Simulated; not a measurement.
Response to strain in Si

The reference is Si in the diamond structure (space group Fd-3m, No. 227).

```
Si
1.0
    0.00000     2.72216     2.72216
    2.72216     0.00000     2.72216
    2.72216     2.72216     0.00000
Si
2
Direct
  0.00000   0.00000   0.00000
  0.25000   0.25000   0.25000
```

Cartesian axes are those of the cell as printed.

Strains are applied to the cell and any free atomic positions relax; under biaxial strain the out-of-plane vector relaxes too.

Method: r2SCAN/PAW, no spin-orbit coupling.

Candidates:
(a) biaxial strain −0.50 %, plane normal [001], relaxed out of plane
(b) biaxial strain −2.50 %, plane normal [001], relaxed out of plane
(c) biaxial strain −1.00 %, plane normal [001], relaxed out of plane
(d) biaxial strain −1.50 %, plane normal [001], relaxed out of plane

Notes on the quantities. energy relative to the base: free energy F.

Order them by energy relative to the base, highest first.

(b) biaxial strain −2.50 %, plane normal [001], relaxed out of plane (+15 meV/atom), (d) biaxial strain −1.50 %, plane normal [001], relaxed out of plane (+5.4 meV/atom), (c) biaxial strain −1.00 %, plane normal [001], relaxed out of plane (+2.4 meV/atom), (a) biaxial strain −0.50 %, plane normal [001], relaxed out of plane (+0.6 meV/atom)

No phonon test of stability was made.
